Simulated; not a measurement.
# Band gap (eV)

Cell A: CuCl (zinc blende, F-43m), 2 atoms in the cell; spin state with PBE: run without spin, k-point mesh 12×12×12 on the run's own vectors. Conventional cell: a = b = c = 5.4214 Å, α = β = γ = 90.00°.

Cell B: CuI (zinc blende, F-43m), 2 atoms in the cell; spin state with PBE: run without spin, k-point mesh 10×10×10 on the run's own vectors. Conventional cell: a = b = c = 6.077 Å, α = β = γ = 90.00°.

Computed with an electronic-structure code (plane waves, PAW), its PAW set soft_1, cutoff 420 eV, 500 eV for r2SCAN. The structures are at rest with PBE; other levels are single points on them. HSE06 runs on coarser k-point meshes, which give the PBE gaps of the finer ones within 0.03 eV. Neutral cells; Fermi-Dirac smearing of at most 0.05 eV in the solids, energies taken to zero width. The lattices are those relaxed with PBE, so at other levels the solids can be strained, which adds to the spread. Spin-orbit coupling is left out. No Hubbard U is applied. A dispersion term ran beside these levels; it doesn't touch the electrons. Gaps are highest filled to lowest empty Kohn-Sham level on the run's k-point mesh, states of defects and surfaces included; edges off the mesh make the true gap smaller, and under 0.08 eV counts as none; a gap is called direct where the least direct separation is within 0.02 eV of it.

| cell | PBE | r2SCAN | HSE06 |
|---|---|---|---|
| A | 0.53 (direct) | 0.89 (direct) | [?] |
| B | 1.10 (direct) | 1.59 (direct) | 2.61 |

Some entries are withheld; supply them.


- A, HSE06: 2.35

The program is a quantum-chemistry and plane-wave code.
